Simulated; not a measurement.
## BAs: alloy series

Take BAs in the zinc blende structure (space group F-43m, No. 216; a = 4.784 Å) as the base.

The other end (x = 1) is BP in the zinc blende structure (space group F-43m, No. 216): 11.67 Å³/atom, gap 1.41 eV.

P replaces a fraction x of As; each row is one arrangement (x, atoms in the cell, starting space group or random), fully relaxed.

Computed with DFT with r2SCAN, PAW potentials and a 500 eV plane-wave cutoff, no SOC.

Notes on the quantities. gap character: in this cell's own zone, which can be folded.

| case | gap character | band gap | volume per atom |
|---|---|---|---|
| base | – | 1.38 eV | 13.69 Å³ |
| x(P) = 0.25, 8 atoms, P-4m2 | ___ | ___ | 13.16 Å³ |
| x(P) = 0.25, 8 atoms, Cm | indirect, Γ → k = (0.400, 0.400, -0.167) in the run's primitive reciprocal basis | 1.32 eV | 13.16 Å³ |
| x(P) = 0.25, 8 atoms, Pmm2 | indirect, Γ → Γ–Z (40 % along) | 1.31 eV | 13.15 Å³ |
| x(P) = 0.333, 6 atoms, Imm2 | indirect, Γ → G₀–X (50 % along) | 1.31 eV | 12.98 Å³ |
| x(P) = 0.5, 8 atoms, Pmn2_1 | indirect, Γ → Γ–Z (40 % along) | ___ | 12.64 Å³ |
| x(P) = 0.5, 8 atoms, Cm | indirect, Γ → k = (0.400, 0.400, -0.167) in the run's primitive reciprocal basis | 1.32 eV | 12.64 Å³ |
| x(P) = 0.667, 6 atoms, I-4m2 | indirect, Γ → k = (0.143, 0.143, -0.143) in the run's primitive reciprocal basis | 1.25 eV | ___ |

Problem. Some entries are withheld; estimate them.

Solution. 
- x(P) = 0.25, 8 atoms, P-4m2, gap character: indirect, Γ → Z
- x(P) = 0.25, 8 atoms, P-4m2, band gap: 1.12 eV
- x(P) = 0.5, 8 atoms, Pmn2_1, band gap: 1.29 eV
- x(P) = 0.667, 6 atoms, I-4m2, volume per atom: 12.31 Å³

Each cell is one ordered arrangement of few atoms, which overstates ordering effects compared with a random alloy. No phonon test of stability was made. Labels are those of the standard path for the cell's own space group.
